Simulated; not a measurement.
Consider Ge in the diamond structure (space group Fd-3m, No. 227; a = 5.6762 Å).

The change: Hg takes the place of Ge on all its sites; the structure is relaxed again.

Levels (PAW): PBEsol (420 eV, no spin-orbit coupling); r2SCAN (500 eV, no spin-orbit coupling).

The geometry is relaxed with PBEsol.

- PBEsol pressure = 0.0 GPa

With r2SCAN at the same geometry, the pressure goes from zero to 0.8 GPa.

Single points use the geometry relaxed with PBEsol. Their cutoffs differ, which shifts pressures a little. Whether these cells are dynamically stable was not tested. As relaxed here, Hg is a hypothetical phase, not in the database extracts checked.
